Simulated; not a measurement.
A 97-atom cell of Y interstitial in polar orthorhombic ZrO2, charge 0, off equilibrium (a step of a relaxation). Level of theory: PBE, PAW (plane waves to 420 eV). 2×2×2 shifted k-points, spin-polarised from a moment of 1 μB. The relaxation began from the geometry relaxed at the charge before, with small random moves. Other starts of this defect can end lower.

```
97
Lattice="10.648 0.000 0.000 0.000 10.196 0.000 0.000 0.000 10.256" Properties=species:S:1:pos:R:3 pbc="T T T"
Zr     0.143     1.357     1.339
Zr     2.569     1.212     4.060
Zr     2.809     3.914     1.340
Zr     5.691     3.842     4.128
O      0.864     0.086     2.799
O      1.216     2.685     0.115
O      1.557     2.623     2.646
O      1.614     0.129     0.164
O      3.579     5.472     2.682
O      3.863     2.554     0.233
O      4.281     2.819     2.838
O      4.490     5.093     0.312
Zr     0.075     1.309     6.456
Zr     2.742     1.378     9.218
Zr     2.759     3.885     6.926
Zr     5.512     3.874     9.242
O      0.856    -0.082     7.821
O      1.041     2.622     5.208
O      1.557     2.461     7.843
O      1.518     0.043     5.357
O      3.819     5.240     8.060
O      3.626     2.424     5.532
O      4.309     2.648     7.991
O      4.489     4.976     5.448
Zr     0.111     6.333     1.456
Zr     2.552     6.741     4.077
Zr     2.589     9.030     1.445
Zr     5.389     8.880     4.234
O      0.934     5.257     3.081
O      1.052     7.750     0.169
O      1.452     7.815     2.702
O      1.782     5.383     0.429
O      3.509    10.509     2.506
O      3.725     7.697     0.318
O      4.134     7.942     2.869
O      4.281    10.252     0.142
Zr     0.143     6.290     6.594
Zr     2.652     6.525     9.217
Zr     2.548     8.991     6.648
Zr     5.375     8.919     9.308
O      1.112     5.082     8.103
O      0.991     7.754     5.310
O      1.575     7.637     7.878
O      1.914     5.443     5.711
O      3.526    10.361     7.771
O      3.768     7.676     5.487
O      4.209     7.772     8.014
O      4.176    10.187     5.251
Zr     5.222     1.359     1.603
Zr     7.843     1.138     4.080
Zr     8.090     3.666     1.370
Zr    10.357     3.696     3.909
O      6.120     0.179     3.018
O      6.455     2.495     0.284
O      6.953     2.587     2.823
O      6.933    -0.077     0.336
O      8.911     4.907     2.856
O      9.147     2.390     0.071
O      9.491     2.322     2.628
O      9.837     4.826     0.410
Zr     5.147     1.273     6.616
Zr     7.830     1.191     9.174
Zr     8.096     3.739     6.628
Zr    10.568     3.703     9.070
O      6.155     0.177     8.091
O      6.421     2.427     5.429
O      6.983     2.646     8.007
O      6.858    -0.136     5.480
O      9.078     4.971     8.022
O      9.025     2.443     5.232
O      9.574     2.437     7.770
O      9.830     4.883     5.522
Zr     5.163     6.529     1.665
Zr     7.922     6.391     3.920
Zr     8.063     8.765     1.391
Zr    10.474     8.901     3.972
O      6.334     5.236     2.756
O      6.410     7.541     0.224
O      6.807     7.755     2.790
O      7.178     4.926     0.043
O      8.766     9.893     2.991
O      9.076     7.454     0.159
O      9.502     7.492     2.721
O      9.653    10.007     0.413
Zr     5.205     6.434     6.734
Zr     7.939     6.364     9.056
Zr     8.077     8.777     6.572
Zr    10.535     8.893     9.122
O      6.433     5.161     7.828
O      6.418     7.471     5.345
O      6.863     7.726     7.915
O      7.219     4.926     5.204
O      8.819     9.970     8.108
O      9.049     7.518     5.271
O      9.562     7.534     7.839
O      9.534    10.091     5.457
Y      2.677     3.972     4.133
```

Problem. Which atoms (counted from 1) feel the largest forces, and how much energy is released by the end of this relaxation?

Solution. 
```
atom     Fx     Fy     Fz  size (eV/Å)
----  -----  -----  -----  -----------
Zr2   -0.02  -0.26  -0.04         0.26
Zr26  -0.01   0.20   0.00         0.20
O18    0.07   0.12  -0.05         0.15
Y97   -0.04   0.05   0.13         0.14
Zr3   -0.01   0.01  -0.13         0.13
O22    0.03   0.08   0.06         0.10
```
Relaxation lowers the energy by 0.014 eV.
